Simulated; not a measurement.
Unnamed-code run on CoPd3 (P4mm, 4 atoms in the cell): self-consistent single point

Computed with PBEsol, default PAW files made with PBE (plane waves; the unnamed code).

The input file:

Unnamed-code input:
```yaml
# CoPd3
crystal:
  lattice:
    - [3.838819, 0.000000, 0.000000]
    - [0.000000, 3.838819, 0.000000]
    - [0.000000, 0.000000, 3.838819]
  atoms:
    - { symbol: Co, position_ang: [0.000000, 0.000000, 0.050001], spin: 3.0 }
    - { symbol: Pd, position_ang: [0.000000, 1.919409, 1.919409], spin: 1.0 }
    - { symbol: Pd, position_ang: [1.919409, 0.000000, 1.919409], spin: 1.0 }
    - { symbol: Pd, position_ang: [1.919409, 1.919409, 0.000000], spin: 1.0 }
basis:
  ecutwfc: 420.0
kpoints:
  mp_grid: { grid: [9, 9, 9] }
hamiltonian:
  xc: pbesol
  pseudopotentials: { kind: paw }
magnetization:
  spin_polarized: true
scf:
  occupations: { method: fermi_dirac, width: 0.1 }
output:
  forces: true
  eigenvalues: true
  stress: true
```

Log, with long lists cut:

```
WARN dft: RAYON_NUM_THREADS=1 ignored (pool sized by the plan → 1); use --threads N
Pseudopotentials: kind: paw
Pseudopotential: Co, paw, valence charge 17
Pseudopotential: Pd, paw, valence charge 18
Crystal: 4 atoms, lattice volume = 56.571 Å³
Basis set: ecut = 420 eV, 1141 PW (Γ), exchange–correlation on 54×54×54 points (8 copies of the dense FFT grid, shifted against one another)
Bands: 47, of which v1, the nominal top of the filled ones, is band 36 counted from 1 (35 counted from 0)
Symmetry: 8 space group operations
Space group: P4mm (ITA 99), of the structure as read, at distance tolerance 3.8e-5 Å
Magnetic group: BNS 99.163 (UNI 823), of the structure as read, at distance tolerance 3.8e-5 Å
k-points: 75 of 729 (time reversal used)
PAW frozen core: Co, regenerated for the run's functional, and the local potential with it
PAW frozen core: Pd, regenerated for the run's functional, and the local potential with it
Initial density: superposition of atomic densities (chi_scale 0.1, normalization cell)
Starting moments: Σ|m| = 6 μB on 4 of 4 sites
Initial wavefunctions: pseudopotential atomic-orbital guess
Eigensolver: davidson
Functional: x = pbesol(κ = 0.804, μ = 0.12345679012345678), c = pbesol(β = 0.046)
SCF iter   1: F=—  HF=-25816.952529 eV  |F-HF|=—  |Δ(HF+E_count)|=         —  Δρ=1.61e-1 (↑1.36e-1 ↓1.61e-1)  dr2=4.04e1  dr2_m=4.59e0  M=2.937 μB ∫|m|=3.039 μB  β_m=0.30  ethr=3.10e-3  ⟨swp⟩=6.0  Hψ=26407  notcnv=0  defer=59
Mixer restart at iter 1: flushing history
all-band conjugate gradients solve this SCF's bands
preconditioner: auto → Kerker (q_TF=auto, 2.834 Å⁻¹)
spin=Collinear: Kerker preconditioning applied to the charge; magnetization (m = ρ↑ − ρ↓) channel mixes plain (no charge-response kernel on spin).
SCF iter   2: F=—  HF=-25814.247747 eV  |F-HF|=—  |Δ(HF+E_count)|=    2.70e0  Δρ=7.82e-2 (↑7.82e-2 ↓6.29e-2)  dr2=9.04e0  dr2_m=1.18e0  M=3.190 μB ∫|m|=3.350 μB  β_m=0.42  ethr=3.10e-3  ⟨swp⟩=3.0  Hψ=14141  notcnv=0  defer=390
SCF iter   3: F=—  HF=-25812.818486 eV  |F-HF|=—  |Δ(HF+E_count)|=    1.43e0  Δρ=2.47e-2 (↑2.05e-2 ↓2.47e-2)  dr2=9.67e-1  dr2_m=1.01e-1  M=3.152 μB ∫|m|=3.354 μB  β_m=0.44  ethr=3.10e-3  ⟨swp⟩=2.2  Hψ=12199  notcnv=0  defer=437
SCF iter   4: F=—  HF=-25812.731482 eV  |F-HF|=—  |Δ(HF+E_count)|=   8.70e-2  Δρ=2.08e-2 (↑1.05e-2 ↓2.08e-2)  dr2=1.62e-1  dr2_m=5.95e-2  M=3.137 μB ∫|m|=3.358 μB  β_m=0.69  ethr=1.36e-3  ⟨swp⟩=2.0  Hψ=8955  notcnv=0  defer=472
SCF iter   5: F=—  HF=-25812.749670 eV  |F-HF|=—  |Δ(HF+E_count)|=         —  Δρ=1.50e-2 (↑2.73e-3 ↓1.50e-2)  dr2=9.16e-2  dr2_m=2.84e-2  M=3.061 μB ∫|m|=3.280 μB  β_m=0.69  ethr=2.28e-4  ⟨swp⟩=2.0  Hψ=13962  notcnv=0  defer=474
Mixer restart at iter 5: flushing history
SCF iter   6: F=—  HF=-25812.778469 eV  |F-HF|=—  |Δ(HF+E_count)|=   2.88e-2  Δρ=6.41e-3 (↑6.41e-3 ↓2.50e-3)  dr2=1.05e-2  dr2_m=4.48e-3  M=3.032 μB ∫|m|=3.251 μB  β_m=0.67  ethr=1.29e-4  ⟨swp⟩=2.0  Hψ=13834  notcnv=0  defer=474
SCF iter   7: F=—  HF=-25812.768984 eV  |F-HF|=—  |Δ(HF+E_count)|=   9.48e-3  Δρ=6.97e-3 (↑1.11e-3 ↓6.97e-3)  dr2=3.06e-2  dr2_m=4.74e-3  M=3.058 μB ∫|m|=3.275 μB  β_m=0.68  ethr=1.48e-5  ⟨swp⟩=2.0  Hψ=14548  notcnv=0  defer=474
SCF iter   8: F=—  HF=-25812.766899 eV  |F-HF|=—  |Δ(HF+E_count)|=   2.09e-3  Δρ=1.87e-3 (↑6.83e-4 ↓1.87e-3)  dr2=1.16e-3  dr2_m=3.14e-4  M=3.039 μB ∫|m|=3.255 μB  β_m=0.84  ethr=1.48e-5  ⟨swp⟩=2.0  Hψ=13696  notcnv=0  defer=474
SCF iter   9: F=—  HF=-25812.768111 eV  |F-HF|=—  |Δ(HF+E_count)|=   1.21e-3  Δρ=9.90e-4 (↑3.11e-4 ↓9.90e-4)  dr2=5.28e-4  dr2_m=7.21e-5  M=3.034 μB ∫|m|=3.249 μB  β_m=0.92  ethr=1.63e-6  ⟨swp⟩=2.0  Hψ=12818  notcnv=0  defer=474
SCF iter  10: F=—  HF=-25812.768180 eV  |F-HF|=—  |Δ(HF+E_count)|=   6.97e-5  Δρ=1.01e-4 (↑8.03e-5 ↓1.01e-4)  dr2=9.42e-6  dr2_m=4.43e-7  M=3.034 μB ∫|m|=3.249 μB  β_m=0.96  ethr=7.43e-7  ⟨swp⟩=2.0  Hψ=12181  notcnv=0  defer=474
SCF iter  11: F=—  HF=-25812.768178 eV  |F-HF|=—  |Δ(HF+E_count)|=   2.13e-6  Δρ=1.13e-4 (↑1.89e-5 ↓1.13e-4)  dr2=6.74e-6  dr2_m=1.40e-6  M=3.035 μB ∫|m|=3.250 μB  β_m=0.98  ethr=1.33e-8  ⟨swp⟩=2.0  Hψ=12440  notcnv=0  defer=474
SCF iter  12: F=—  HF=-25812.768178 eV  |F-HF|=—  |Δ(HF+E_count)|=   2.66e-7  Δρ=7.66e-5 (↑1.19e-5 ↓7.66e-5)  dr2=3.51e-6  dr2_m=5.90e-7  M=3.035 μB ∫|m|=3.250 μB  β_m=0.99  ethr=9.50e-9  ⟨swp⟩=1.0  Hψ=7050  notcnv=0  defer=474
SCF iter  13: F=—  HF=-25812.768178 eV  |F-HF|=—  |Δ(HF+E_count)|=   2.53e-8  Δρ=4.65e-6 (↑3.06e-6 ↓4.65e-6)  dr2=1.10e-8  dr2_m=3.06e-9  M=3.035 μB ∫|m|=3.249 μB  β_m=0.99  ethr=4.94e-9  ⟨swp⟩=1.9  Hψ=7720  notcnv=0  defer=474
SCF iter  14: F=-25812.768178 eV  HF=-25812.768178 eV  |F-HF|=2.11e-8  |Δ(HF+E_count)|=   2.55e-9  Δρ=6.09e-6 (↑1.05e-6 ↓6.09e-6)  dr2=2.64e-8  dr2_m=3.47e-9  M=3.035 μB ∫|m|=3.249 μB  ethr=1.56e-11  ⟨swp⟩=7.4  Hψ=29031  notcnv=0
SCF 1 converged in 14 iterations: F = -25812.768178 eV  dr2 = 2.64e-8
SCF converged after 14 iterations
Magnetization: 3.0349 μB (37.0174 up, 33.9826 down)
Absolute magnetization: 3.2493 μB (∫|ρ↑−ρ↓|, with the PAW one-centre terms)
Spin contamination: 0.0905 ħ² per cell (⟨S²⟩ above its minimum at these occupations)
Per-site moments (μB) at R_I (Å): [(2.094665047544501, 1.1052243832545792), (0.34506931878453856, 1.1052243832545792), (0.3450693187845379, 1.1052243832545792), (0.3436441862435709, 1.1197125196514375)]
Free energy (F): -25812.768178 eV
Harris-Foulkes:  -25812.768178 eV  (|F-HF|=2.11e-8)
Internal energy: -25812.562049 eV  (E = F + TS)
E sigma→0 (E₀):  -25812.665114 eV
Entropy (-TS):   -0.206129 eV (-51.532 meV/atom)
Fermi energy:    19.087139 eV
--- Per-component energies (eV) ---
  E_band       = -699.946589
  E_kinetic    = 1988.366417
  E_local      = -8272.976078  (includes V_loc(G=0)·N_el)
  E_nonlocal   = 1116.338775
  E_hartree    = 3390.242909
  E_xc         = -659.090432
  E_vxc        = -835.747030  (∫ρ·V_xc dr)
  E_paw        = -12537.639790  (= ΣΔE_a)
  E_vpaw       = -1476.408478  (= ΣTr[D̂ρ^β])
  E_aug_tail   = 0.000622  (compensation charges beyond the density's cutoff)
  E_ewald      = -10838.900462
  E_core_change = 1.095992  (= ΣΔE_core)
  E_smearing   = -0.206129  (= −TS)
  E_closure    = -0.000000  (closes the sum)
  Σ components = -25812.768178   (vs F -25812.768178, Δ=0.00e0)
--- Forces (eV/Å), atoms counted from 1 ---
  atom   1  Co     0.00000000     0.00000000    -0.21679051
  atom   2  Pd    -0.00000000     0.00000000     0.09559612
  atom   3  Pd    -0.00000000     0.00000000     0.09559612
  atom   4  Pd     0.00000000     0.00000000     0.02559422
  max |Σ_I F_I| component: 4.05e-6 eV/Å
--- Stress (GPa, compression-positive) ---
       -5.293968       0.000000       0.000000
        0.000000      -5.293968       0.000000
        0.000000       0.000000      -5.263225
  P = ⅓ Tr σ = -5.2837 GPa (-52.837 kbar)
  The stress holds the Pulay correction. Without it, at fixed plane waves, as pw.x and ABINIT print it: P = -5.3543 GPa
--- Band table (eV; the first three rows and the last of 150) ---
  k-point 0 ↑: bands = ["-76.9735", "-65.3854", "-65.3206", "-65.3185", "-40.3692", "-40.3692", "-40.3684", "-31.2587", "-31.2587", "-31.2581", "-31.0701", "-31.0691", "-31.0691", "-30.9373", "-30.9373", "-30.9363", "11.2960", "13.0806", "13.7017", [...]
  k-point 1 ↑: bands = ["-76.9735", "-65.3836", "-65.3205", "-65.3203", "-40.3692", "-40.3692", "-40.3684", "-31.2533", "-31.2533", "-31.2492", "-31.0706", "-31.0706", "-31.0705", "-30.9465", "-30.9414", "-30.9414", "11.4460", "13.1737", "13.7530", [...]
  k-point 2 ↑: bands = ["-76.9735", "-65.3788", "-65.3251", "-65.3205", "-40.3691", "-40.3691", "-40.3684", "-31.2385", "-31.2385", "-31.2234", "-31.0750", "-31.0750", "-31.0716", "-30.9755", "-30.9522", "-30.9522", "11.8811", "13.4307", "13.8845", [...]
  k-point 74 ↓: bands = ["-74.5618", "-65.0521", "-65.0504", "-65.0486", "-38.0115", "-38.0114", "-38.0110", "-31.0621", "-30.9322", "-30.9304", "-30.9298", "-30.6672", "-30.6659", "-30.6626", "-30.6574", "-30.6562", "13.3511", "13.9427", "14.0276", [...]
```

The run converged in 14 iterations.

The starting cell comes from a database of computed structures (which also holds hypothetical and non-ambient phases and stackings), without a prior relaxation at this level. Its lattice was rescaled by up to half a per cent. One atom was moved a little off its site on purpose. The magnetic order is the one reached from the typed start; others were not searched systematically. With a pressure of about -5 GPa the cell is away from its equilibrium volume at this level. The unnamed code's pressure includes its estimate of the finite-basis (Pulay) stress.

Cost on one core of a shared machine: roughly 70 s.
